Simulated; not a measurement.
Rutile FeF2, treated with r²SCAN (PAW).

Settings: plane-wave cutoff 560 eV, 12×12×16 k mesh (along the axes of the cell as run), Fermi–Dirac smearing 0.05 eV, spin-polarised with parallel moments, scalar-relativistic PAW data made under PBE.

Shape and atoms are relaxed at each volume.

Pressure at four volumes; x = ln(V/12.071 Å³). One pressure is withheld.

```tsv
V (Å³/atom)	x	P (GPa)
11.588	-0.0408	?
11.830	-0.0202	2.32
12.071	0.0000	-0.01
12.554	0.0392	-3.99
```

Task: Pass a parabola P(x) through the three rows shown, estimate the bulk modulus and its pressure derivative near zero pressure, and predict the withheld pressure.

Result: Slopes between the rows: (-0.01 − (2.32))/(0.0000 − (-0.0202)) = -115.35 and (-3.99 − (-0.01))/(0.0392 − (0.0000)) = -101.53 GPa. Their difference over the span 0.0594 is c = 13.82/0.0594 = 232.7 GPa, so P(x) = 2.32 + (-115.35)(x − (-0.0202)) + 232.7 (x − (-0.0202))(x − (0.0000)). At the middle row B = −dP/dx = −[-115.35 + 232.7 × 0.0202] = 110.6 GPa, and B′ = dB/dP = 2c/B = 4.2. At x = -0.0408 the parabola gives 4.89 GPa; the run gives 4.91 GPa. The Birch–Murnaghan fit to the energies at all volumes has B0 = 110 GPa and B′ = 4.3.

Note: the magnetic order was assumed, not searched for or taken from measurement; the relaxation could not lower the start's symmetry, so the cell can be a saddle point above a distorted one; without U or exact exchange, gaps and moments of open d shells tend to come out too small; the bulk modulus comes from volumes at which shape and atoms were relaxed.

The program is an electronic-structure code.
